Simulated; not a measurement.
Starting structure for a constructed model of the (100) surface of fcc Pt, a pseudomorphic layer of Mo in the host's stacking (bottom of the slab: a bare face, its two planes held).

```yaml
crystal:
  lattice:
    - [2.80721, 0.00000, 0.00000]
    - [0.00000, 2.80721, 0.00000]
    - [0.00000, 0.00000, 28.50000]
  atoms:
    - { symbol: Pt, position: [0.50000, 0.50000, 0.28595] }
    - { symbol: Pt, position: [0.00000, 0.00000, 0.35560] }
    - { symbol: Pt, position: [0.50000, 0.50000, 0.42525] }
    - { symbol: Pt, position: [0.00000, 0.00000, 0.49489] }
    - { symbol: Pt, position: [0.50000, 0.50000, 0.56454] }
    - { symbol: Pt, position: [0.00000, 0.00000, 0.63419] }
    - { symbol: Mo, position: [0.50000, 0.50000, 0.71405] }
```

Computed with PBE (plane waves to 420 eV, PAW).

Set-up: 7 atoms, 12.2 Å thick at the start; mesh 13x13x1; 0.1 eV smearing; dipole correction on; 2 atoms held, the rest relaxed; symmetry of the start imposed; no spin, no spin-orbit, no U. Held atoms (counted from 1): 1, 2.

Task: Which atoms move most when this structure relaxes, how far, and what energy is gained?

Result: the energy falls by 0.52 eV. It is one candidate, not shown to be the stable structure of the face. Moves over a fifth of the largest (Å, atoms counted from 1):

```csv
atom,Δx,Δy,Δz
Mo7,0.00,0.00,-0.33
Pt6,0.00,0.00,0.09
```

Path of the relaxation:

```
step  E − E_final (eV)  largest force component (eV/Å)
----  ----------------  ------------------------------
1                0.519                           2.160
2                0.022                           0.473
3                0.012                           0.301
4                0.002                           0.149
5                0.000                           0.031
6                0.000                           0.003
```
